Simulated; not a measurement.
Checking a run of the unnamed code on PtSb2 (Pa-3, 12 atoms in the cell). The aim is a self-consistent single point with DFT, PBE, plane waves, PAW files.

Cell that was meant: a = 6.3247 Å, b = 6.3247 Å, c = 6.3247 Å, α = 90.00°, β = 90.00°, γ = 90.00°.

Part of the input:

Unnamed-code input:
```yaml
  pseudopotentials: { paw: { folder: ./paw }, kind: paw }
scf:
  occupations: { method: fermi_dirac, width: 0.0015 Ry }
  max_iter: 40
  convergence: { dr2_threshold: 1.0e-22 eV }
output:
  forces: true
  eigenvalues: true
```

The program printed (abridged):

```
WARN dft: RAYON_NUM_THREADS=1 ignored (pool sized by the plan → 1); use --threads N
Pseudopotentials: kind: paw
   [... lines left out ...]
Symmetry: 24 space group operations
Space group: Pa-3 (ITA 205), of the structure as read, at distance tolerance 6.3e-5 Å
k-points: 4 of 27
Initial density: superposition of atomic densities (chi_scale 0.1, normalization cell, long waves kept (reshape's long-wave potential 0.00 eV rms))
Initial wavefunctions: pseudopotential atomic-orbital guess
Eigensolver: davidson
Functional: x = pbe(κ = 0.804, μ = 0.2195149727645171), c = pbe(β = 0.06672455060314922)
SCF iter   1: F=—  HF=-101984.535091 eV  |F-HF|=—  |Δ(HF+E_count)|=         —  Δρ=8.95e-2  dr2=2.61e1  ethr=3.10e-3  ⟨swp⟩=5.8  Hψ=1705  notcnv=0  defer=12
all-band conjugate gradients solve this SCF's bands
preconditioner: auto → Resta (q_TF=auto, 2.606 Å⁻¹)
SCF iter   2: F=—  HF=-101980.500805 eV  |F-HF|=—  |Δ(HF+E_count)|=    4.03e0  Δρ=3.99e-2  dr2=4.97e0  ethr=3.10e-3  ⟨swp⟩=2.0  Hψ=666  notcnv=0  defer=58
   [... lines left out ...]
SCF iter  18: F=—  HF=-101979.654889 eV  |F-HF|=—  |Δ(HF+E_count)|=  1.46e-11  Δρ=1.80e-12  dr2=7.14e-21  ethr=9.19e-19 (applied; sched 1.00e-12)  ⟨swp⟩=1.0  Hψ=411  notcnv=0  defer=53
SCF iter  19: F=—  HF=-101979.654889 eV  |F-HF|=—  |Δ(HF+E_count)|=  2.91e-11  Δρ=5.11e-13  dr2=5.58e-22  ethr=9.19e-19 (applied; sched 1.00e-12)  ⟨swp⟩=1.0  Hψ=411  notcnv=0  defer=53
SCF iter  20: F=-101979.654889 eV  HF=-101979.654889 eV  |F-HF|=0.00e0  |Δ(HF+E_count)|=  1.46e-11  Δρ=1.61e-13  dr2=6.20e-23  ethr=1.00e-12  ⟨swp⟩=8.5  Hψ=1360  notcnv=0
SCF 1 converged in 20 iterations: F = -101979.654889 eV  dr2 = 6.20e-23
Free energy (F): -101979.654889 eV
Internal energy: -101979.646767 eV  (E = F + TS)
E sigma→0 (E₀):  -101979.650828 eV
Entropy (-TS):   -0.008123 eV (-0.677 meV/atom)
Fermi energy:    16.020012 eV
--- Forces (eV/Å), atoms counted from 1 ---
  atom   1  Sb     0.05623734    -0.05623734     0.05623734
  atom   2  Sb     0.05623734     0.05623734    -0.05623734
  atom   3  Sb     0.05623734     0.05623734     0.05623734
  atom   4  Sb    -0.05623734    -0.05623734    -0.05623734
  atom   5  Sb    -0.05623734     0.05623734     0.05623734
  atom   6  Sb    -0.05623734    -0.05623734     0.05623734
  atom   7  Sb     0.05623734    -0.05623734    -0.05623734
   [... lines left out ...]
  atom  12  Pt     0.00000000    -0.00000000    -0.00000000
--- Stress (GPa, compression-positive) ---
       14.716905      -0.000000       0.000000
       -0.000000      14.716905       0.000000
        0.000000       0.000000      14.716905
  P = ⅓ Tr σ = 14.7169 GPa (147.169 kbar)
  The stress holds the Pulay correction. Without it, at fixed plane waves, as pw.x and ABINIT print it: P = 14.6749 GPa
```

**Question.** Is anything amiss in this input, and did it matter?

**Answer.** The results can be used. The input holds a threshold far tighter than needed, beside a limit on iterations, which can do harm: each further decade of the residual costs iterations, and near the noise of double precision and of the grids the loop may never get there. Here it did none. The run converged in 20 iterations, and against the sound input the free energy hardly moves (within 1 meV/atom), the pressure stays at 14.72 GPa and the largest force stays at 0.097 eV/Å. It cost iterations: the sound input took 8.

An input that runs soundly differs in these lines (not the only fix; some lines may just follow from the change or write a value another way):
```diff
-  max_iter: 40
-  convergence: { dr2_threshold: 1.0e-22 eV }
```

With that input, the run converged in 8 iterations: free energy E − TS (on the zero of these files) -101979.6549 eV; pressure 14.72 GPa; largest force (vector length) 0.097 eV/Å (DFT, PBE, plane waves, PAW files).

On the sound input: the starting cell has typed, rounded lattice constants, without a prior relaxation at this level. Its lattice was rescaled by a random factor within 2.5 % of one. Spin polarisation is off. With a pressure of about 15 GPa the cell is away from its equilibrium volume at this level. The unnamed code's pressure includes its estimate of the finite-basis (Pulay) stress.
